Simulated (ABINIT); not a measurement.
## A self-consistent single point of RbBeH3 (P2_1/c, 20 atoms in the cell) with ABINIT

Level of theory: PBEsol, norm-conserving pseudopotentials (PseudoDojo nc-sr-04 PBEsol standard) (plane waves; ABINIT).

Input:

```
# RbBeH3, PseudoDojo nc-sr-04 PBEsol standard
pp_dirpath "./"
pseudos "Rb.upf, Be.upf, H.upf"
acell 3*1.0
rprim
        13.8954396533    0.0000000000    0.0000000000
         0.0000000000   11.1367229703    0.0000000000
        -4.9502490773    0.0000000000   17.0654344404
natom 20
ntypat 3
znucl 37 4 1
typat 1 1 1 1 2 2 2 2 3 3 3 3 3 3 3 3 3 3 3 3
xcart
         1.1854860631    1.4958963390    2.5004033263
         3.5481049369    4.3974036610    6.5302356737
         4.8578844369    4.4425463390    2.0149161737
        -0.1242934369    1.4507536610    7.0157228263
         4.2740389996    1.4881171830    4.4781132673
         0.4595520004    4.4051828170    4.5525257327
         1.7693315004    4.4347671830    0.0372062327
         2.9642594996    1.4585328170    8.9934327673
         4.1938225535    0.1064329980    4.2991260023
         0.5397684465    5.7868670020    4.7315129977
         1.8495479465    3.0530829980    0.2161934977
         2.8840430535    2.8402170020    8.8144455023
         3.7095513890    2.3503069730    3.5289931084
         1.0240396110    3.5429930270    5.5016458916
         2.3338191110    5.2969569730    0.9863263916
         2.3997718890    0.5963430270    8.0443126084
        -0.1111214640    3.8711909040    3.3884763656
         4.8447124640    2.0221090960    5.6421626344
         6.1544919640    0.9245409040    1.1268431344
        -1.4209009640    4.9687590960    7.9037958656
      Angstrom
ecut 1197 eV
occopt 1
nband 35
kptopt 1
ngkpt 4 5 3
nshiftk 1
shiftk 0 0 0
nstep 100
tolvrs 1.0e-11
diemac 12
prtwf 0
prtden 0
```

Output, abridged:

```
 Symmetries : space group P2_1/c (# 14); Bravais mP (primitive monocl.)

 -outvars: echo values of preprocessed input variables --------
            acell      1.0000000000E+00  1.0000000000E+00  1.0000000000E+00 Bohr
           diemac      1.20000000E+01
             ecut      4.39889425E+01 Hartree
              ixc     -116133
         kptrlatt        4    0    0      0    5    0      0    0    3
          kptrlen      5.33067178E+01
            natom          20
            nband          35
            ngfft          90      72     108
             nkpt          21
            nstep         100
             nsym           4
           ntypat           3
            rprim      1.3895439653E+01  0.0000000000E+00  0.0000000000E+00
                       0.0000000000E+00  1.1136722970E+01  0.0000000000E+00
                      -4.9502490773E+00  0.0000000000E+00  1.7065434440E+01
          spgroup          14
           tolvrs      1.00000000E-11
            typat      1  1  1  1  2  2  2  2  3  3  3  3  3  3  3  3  3  3  3  3
             xred      2.5986000114E-01  2.5383000220E-01  2.7688000230E-01
                       7.4014000323E-01  7.4617000217E-01  7.2312000207E-01
                       7.4014000323E-01  7.5383000220E-01  2.2312000207E-01
                       2.5986000114E-01  2.4617000217E-01  7.7688000230E-01
   [... 16 lines left out ...]
            znucl       37.00000    4.00000    1.00000

== DATASET  1 ==================================================================

 Real(R)+Recip(G) space primitive vectors, cartesian coordinates (Bohr,Bohr^-1):
 R(1)= 13.8954397  0.0000000  0.0000000  G(1)=  0.0719661  0.0000000  0.0208755
 R(2)=  0.0000000 11.1367230  0.0000000  G(2)=  0.0000000  0.0897930  0.0000000
 R(3)= -4.9502491  0.0000000 17.0654344  G(3)=  0.0000000  0.0000000  0.0585980
 Unit cell volume ucvol=  2.6408702E+03 bohr^3
 Angles (23,13,12)=  9.00000000E+01  1.06176102E+02  9.00000000E+01 degrees

 getcut: wavevector=  0.0000  0.0000  0.0000  ngfft=  90  72 108
         ecut(hartree)=     43.989   => boxcut(ratio)=   2.03579

12 -116133 2 -1 2280                          pspcod,pspxc,lmax,lloc,mmax
     nproj     2     2     2

12 -116133 1 -1 1358                          pspcod,pspxc,lmax,lloc,mmax
     nproj     2     2     0

12 -116133 1 -1 1180                          pspcod,pspxc,lmax,lloc,mmax
     nproj     2     1     0

   1.00904325E+04                                ecore*ucvol(ha*bohr**3)

_setup2: Arith. and geom. avg. npw (full set) are   36800.417   36800.413

--- !BeginCycle
solver: {iscf: 7, nstep: 100, nline: 4, wfoptalg: 0, }
tolerances: {tolvrs: 1.00E-11, }
...

     iter   Etot(hartree)      deltaE(h)  residm     vres2
 ETOT  1  -170.25003088290    -1.703E+02 2.502E-01 2.228E+03
 ETOT  2  -170.63797310511    -3.879E-01 7.011E-03 1.408E+02
 ETOT  3  -170.64387832422    -5.905E-03 3.543E-04 4.419E+00
 ETOT  4  -170.64398847839    -1.102E-04 3.791E-04 5.680E-01
 ETOT  5  -170.64400460561    -1.613E-05 8.118E-05 3.540E-02
 ETOT  6  -170.64400536348    -7.579E-07 1.340E-04 1.635E-03
 ETOT  7  -170.64400539163    -2.815E-08 2.719E-05 1.514E-04
 ETOT  8  -170.64400539416    -2.525E-09 3.911E-05 1.948E-05
 ETOT  9  -170.64400539450    -3.381E-10 1.146E-05 4.043E-06
 ETOT 10  -170.64400539457    -6.997E-11 1.666E-05 3.399E-07
 ETOT 11  -170.64400539457    -5.514E-12 1.521E-05 1.078E-08
 ETOT 12  -170.64400539457    -7.958E-13 2.186E-05 1.372E-10
 ETOT 13  -170.64400539457     3.382E-12 1.913E-05 1.097E-11
 ETOT 14  -170.64400539458    -6.537E-12 2.689E-05 1.426E-12

 At SCF step   14       vres2   =  1.43E-12 < tolvrs=  1.00E-11 =>converged.

 Cartesian components of stress tensor (hartree/bohr^3)
  sigma(1 1)=  9.89033230E-06  sigma(3 2)=  0.00000000E+00
  sigma(2 2)=  6.76103529E-06  sigma(3 1)=  2.42309688E-08
  sigma(3 3)=  1.12284059E-05  sigma(2 1)=  0.00000000E+00

 ----iterations are completed or convergence reached----

 reduced coordinates (array xred) for   20 atoms
       0.259860001137      0.253830002200      0.276880002300
       0.740140003232      0.746170002167      0.723120002069
       0.740140003232      0.753830002200      0.223120002069
   [... 17 lines left out ...]
 cartesian forces (eV/Angstrom) at end:
    1     -0.00423344020254     0.00729656660687     0.00315214473536
    2      0.00423344020254    -0.00729656660687    -0.00315214473536
    3      0.00423344020254     0.00729656660687    -0.00315214473536
   [... 17 lines left out ...]
 frms,max,avg= 6.3980274E-02 1.6335289E-01   0.000E+00  0.000E+00  0.000E+00 e/A
 length scales=  1.000000000000  1.000000000000  1.000000000000 bohr
              =  0.529177208590  0.529177208590  0.529177208590 angstroms
 Fermi (or HOMO) energy (hartree) =  -0.09177   Average Vxc (hartree)=  -0.24714
 Eigenvalues (hartree) for nkpt=  21  k points:
 kpt#   1, nband= 35, wtk=  0.01667, kpt=  0.0000  0.0000  0.0000 (reduced coord)
  -3.61963   -3.61963   -3.61963   -3.61963   -1.00058   -1.00041   -1.00030   -1.00017
  -0.42111   -0.42101   -0.42037   -0.41917   -0.41798   -0.41787   -0.41590   -0.41572
  -0.41535   -0.41517   -0.41490   -0.41485   -0.20816   -0.18243   -0.18065   -0.16801
  -0.12516   -0.11417   -0.11303   -0.10598   -0.10345   -0.10163   -0.09184   -0.09177
   0.02416    0.07423    0.08372
 prteigrs : prtvol=0 or 1, do not print more k-points.

--- !EnergyTerms
comment             : Components of total free energy in Hartree
kinetic             :  7.02168832473582E+01
hartree             :  3.93450265259518E+01
xc                  : -4.14702378093138E+01
Ewald energy        : -8.18452561157189E+01
psp_core            :  3.82087408076816E+00
local_psp           : -1.14229732365149E+02
non_local_psp       : -4.64815629584732E+01
total_energy        : -1.70644005394577E+02
total_energy_eV     : -4.64345953419975E+03
band_energy         : -5.01662215065965E+01
...

-Cartesian components of stress tensor (GPa)         [Pressure= -2.7342E-01 GPa]
- sigma(1 1)=  2.90983574E-01  sigma(3 2)=  0.00000000E+00
- sigma(2 2)=  1.98916492E-01  sigma(3 1)=  7.12899594E-04
- sigma(3 3)=  3.30351051E-01  sigma(2 1)=  0.00000000E+00

 Calculation completed.
```

The run converged in 14 iterations.

The starting cell comes from a database of computed structures (which also holds hypothetical and non-ambient phases and stackings), without a prior relaxation at this level.

Cost on one core of a shared machine: roughly 50 min.
